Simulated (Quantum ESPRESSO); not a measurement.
Output of a Quantum ESPRESSO run (abridged):

```
     G-vector sticks info
     --------------------
     sticks:   dense  smooth     PW     G-vecs:    dense   smooth      PW
     Sum        1669     845    241               100703    35627    5499

     bravais-lattice index     =            6
     lattice parameter (alat)  =       7.2505  a.u.
     unit-cell volume          =     745.6378 (a.u.)^3
     number of atoms/cell      =            9
     number of atomic types    =            3
     number of electrons       =       138.00
     number of Kohn-Sham states=           83
     kinetic-energy cutoff     =      50.0000  Ry
     charge density cutoff     =     400.0000  Ry
     scf convergence threshold =      1.0E-09
     mixing beta               =       0.4000
     number of iterations used =            8  plain     mixing
     Exchange-correlation= SLA  PZ   NOGX NOGC
                           (   1   1   0   0   0   0   0)

     crystal axes: (cart. coord. in units of alat)
               a(1) = (   1.000000   0.000000   0.000000 )
               a(2) = (   0.000000   1.000000   0.000000 )
               a(3) = (   0.000000   0.000000   1.956263 )

     reciprocal axes: (cart. coord. in units 2 pi/alat)
               b(1) = (  1.000000  0.000000  0.000000 )
               b(2) = (  0.000000  1.000000  0.000000 )
               b(3) = (  0.000000  0.000000  0.511179 )

     ./in_lda_v1.4.uspp.F.UPF
     Pseudo is Ultrasoft + core correction, Zval = 13.0
     Using radial grid of  889 points,  6 beta functions with:
     Q(r) pseudized with  6 coefficients,  rinner =    1.400   1.400   1.400
                                                       1.400   1.400

     ./ni_lda_v1.4.uspp.F.UPF
     Pseudo is Ultrasoft + core correction, Zval = 18.0
     Using radial grid of  865 points,  6 beta functions with:
     Q(r) pseudized with 10 coefficients,  rinner =    0.980   0.980   0.980
                                                       0.980   0.980

     ./c_lda_v1.2.uspp.F.UPF
     Pseudo is Ultrasoft + core correction, Zval =  4.0
     Using radial grid of  721 points,  4 beta functions with:
     Q(r) pseudized with  8 coefficients,  rinner =    1.100   1.100   1.100

     atomic species   valence    mass     pseudopotential
     In               13.00   114.81800     In( 1.00)
     Ni               18.00    58.69340     Ni( 1.00)
     C                 4.00    12.01100     C ( 1.00)

     16 Sym. Ops., with inversion, found

   Cartesian axes

     site n.     atom                  positions (alat units)
         1        In     tau(   1) = (   0.0000000   0.0000000   1.4453262  )
         2        In     tau(   2) = (   0.0000000   0.0000000   0.5109368  )
         3        Ni     tau(   3) = (   0.5000000   0.5000000   1.4607807  )
         4        Ni     tau(   4) = (   0.5000000   0.5000000   0.4954823  )
         5        Ni     tau(   5) = (   0.5000000   0.0000000   0.0000000  )
         6        Ni     tau(   6) = (   0.0000000   0.5000000   0.0000000  )
         7        Ni     tau(   7) = (   0.5000000   0.0000000   0.9781315  )
         8        Ni     tau(   8) = (   0.0000000   0.5000000   0.9781315  )
         9        C      tau(   9) = (   0.5000000   0.5000000   0.0000000  )

     number of k points=    12  Marzari-Vanderbilt smearing, width (Ry)=  0.0100
                       cart. coord. in units 2pi/alat
        k(    1) = (   0.0000000   0.0000000   0.0000000), wk =   0.0266667
        k(    2) = (   0.0000000   0.0000000   0.1703929), wk =   0.0533333
        k(    3) = (   0.0000000   0.2000000   0.0000000), wk =   0.1066667
   [... 9 lines left out ...]

     Dense  grid:   100703 G-vectors     FFT dimensions: (  48,  48,  96)

     Smooth grid:    35627 G-vectors     FFT dimensions: (  36,  36,  64)

     Initial potential from superposition of free atoms

     starting charge     123.0000, renormalised to     138.0000

     Self-consistent Calculation

     iteration #  1     ecut=    50.00 Ry     beta= 0.40
     Davidson diagonalization with overlap
     ethr =  1.00E-02,  avg # of iterations =  7.3

     total energy              =   -2231.96235885 Ry
     estimated scf accuracy    <     282.45720351 Ry

     iteration #  2     ecut=    50.00 Ry     beta= 0.40
     Davidson diagonalization with overlap
     ethr =  1.00E-02,  avg # of iterations =  3.9

     total energy              =   -2304.75876925 Ry
     estimated scf accuracy    <     213.35860179 Ry

     iteration #  3     ecut=    50.00 Ry     beta= 0.40
     Davidson diagonalization with overlap
     ethr =  1.00E-02,  avg # of iterations =  4.0

     total energy              =   -2333.60849947 Ry
     estimated scf accuracy    <      25.86056333 Ry

   [... 13 blocks of this kind left out ...]

     iteration # 17     ecut=    50.00 Ry     beta= 0.40
     Davidson diagonalization with overlap
     ethr =  3.92E-11,  avg # of iterations =  2.0

     total energy              =   -2337.01298800 Ry
     estimated scf accuracy    <          7.9E-09 Ry

     iteration # 18     ecut=    50.00 Ry     beta= 0.40
     Davidson diagonalization with overlap
     ethr =  5.73E-12,  avg # of iterations =  1.6

     End of self-consistent calculation

          k = 0.0000 0.0000 0.0000 (  4435 PWs)   bands (ev):

   -86.7074 -86.6999 -86.4418 -86.4418 -85.9641 -85.9571 -47.9438 -47.9438
   -47.5433 -47.5397 -47.3619 -47.3564 -47.3563 -47.3563 -47.1584 -47.1584
   -47.1579 -47.1579 -46.8600 -46.8526 -46.8285 -46.8285 -46.7282 -46.7282
   [... 8 lines left out ...]

          k = 0.0000 0.0000 0.1704 (  4464 PWs)   bands (ev):

   -86.7074 -86.6999 -86.4418 -86.4417 -85.9641 -85.9571 -47.9438 -47.9438
   -47.5429 -47.5401 -47.3619 -47.3564 -47.3563 -47.3563 -47.1587 -47.1587
   -47.1576 -47.1576 -46.8600 -46.8526 -46.8285 -46.8285 -46.7282 -46.7282
   [... 8 lines left out ...]

   [... 10 blocks of this kind left out ...]

     the Fermi energy is    16.0038 ev

!    total energy              =   -2337.01298800 Ry
     estimated scf accuracy    <          1.6E-10 Ry
     smearing contrib. (-TS)   =      -0.00142196 Ry
     internal energy E=F+TS    =   -2337.01156604 Ry

     The total energy is F=E-TS. E is the sum of the following terms:
     one-electron contribution =   -1354.14934425 Ry
     hartree contribution      =     770.37766083 Ry
     xc contribution           =    -288.74838863 Ry
     ewald contribution        =   -1464.49149399 Ry

     convergence has been achieved in  18 iterations

     Forces acting on atoms (cartesian axes, Ry/au):

     atom    1 type  1   force =     0.00000000    0.00000000   -0.00337885
     atom    2 type  1   force =     0.00000000    0.00000000    0.00337885
     atom    3 type  2   force =     0.00000000    0.00000000    0.01157077
     atom    4 type  2   force =     0.00000000    0.00000000   -0.01157077
     atom    5 type  2   force =     0.00000000    0.00000000    0.00000000
     atom    6 type  2   force =     0.00000000    0.00000000    0.00000000
     atom    7 type  2   force =     0.00000000    0.00000000    0.00000000
     atom    8 type  2   force =     0.00000000    0.00000000    0.00000000
     atom    9 type  3   force =     0.00000000    0.00000000    0.00000000

     Total force =     0.017047     Total SCF correction =     0.000056

          total   stress  (Ry/bohr**3)                   (kbar)     P=     -131.31
  -0.00087050   0.00000000   0.00000000         -128.06        0.00        0.00
   0.00000000  -0.00087050   0.00000000            0.00     -128.06        0.00
   0.00000000   0.00000000  -0.00093682            0.00        0.00     -137.81

   JOB DONE.
```

Problem. Write an input that gives this output.

Solution. Other spellings and defaults could give the same log, and not every line can be read from it. The input that was run (DFT, LDA (PZ), plane waves, GBRV 1.5 ultrasoft (LDA) pseudopotentials):

```fortran
&CONTROL
 calculation = 'scf'
 prefix = 'pwscf'
 outdir = './tmp'
 pseudo_dir = './'
 tprnfor = .true.
 tstress = .true.
/
&SYSTEM
 ibrav = 6
 A = 3.83679000
 C = 7.50577000
 nat = 9
 ntyp = 3
 ecutwfc = 50
 ecutrho = 400
 occupations = 'smearing'
 smearing = 'cold'
 degauss = 0.0099958
/
&ELECTRONS
 conv_thr = 1.0d-9
 mixing_beta = 0.4
/
ATOMIC_SPECIES
In   114.8180  in_lda_v1.4.uspp.F.UPF
Ni    58.6934  ni_lda_v1.4.uspp.F.UPF
C     12.0110  c_lda_v1.2.uspp.F.UPF
ATOMIC_POSITIONS {alat}
In    0.00000000    0.00000000    1.44532617
In    0.00000000    0.00000000    0.51093675
Ni    0.50000000    0.50000000    1.46078065
Ni    0.50000000    0.50000000    0.49548227
Ni    0.50000000    0.00000000    0.00000000
Ni    0.00000000    0.50000000    0.00000000
Ni    0.50000000    0.00000000    0.97813146
Ni    0.00000000    0.50000000    0.97813146
C     0.50000000    0.50000000    0.00000000
K_POINTS {automatic}
5 5 3  0 0 0
```

The starting cell comes from a database of computed structures (which also holds hypothetical and non-ambient phases and stackings), without a prior relaxation at this level. Spin polarisation is off. With a pressure of about -13 GPa the cell is away from its equilibrium volume at this level.
